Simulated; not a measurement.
The reference is PbSe in the rock salt structure (space group Fm-3m, No. 225).

```
CELL_PARAMETERS angstrom
      0.00000     3.10889     3.10889
      3.10889     0.00000     3.10889
      3.10889     3.10889     0.00000
ATOMIC_POSITIONS crystal
  Pb 0.00000 0.00000 0.00000
  Se 0.50000 0.50000 0.50000
```

Cartesian axes are those of the cell as printed.

Level of theory: Kohn–Sham DFT with the PBE functional, run with PAW and 420 eV plane waves, scalar-relativistic without spin-orbit coupling.

The change: uniaxial strain ε_zz = −1.00 %, all other strain components held at zero, atoms relaxed at fixed cell.

Q: Predict the stress tensor and what it implies for the stiffness.

A: Stress of the strained cell less that of the base (GPa, compression positive):
```
   0.12    0.00    0.00
   0.00    0.12    0.00
   0.00    0.00    1.23
```

Then −Δσ_ii/ε with ε = -0.0100 gives relaxed-ion elastic constants: C33 ≈ 123 GPa.

No phonon test of stability was made.
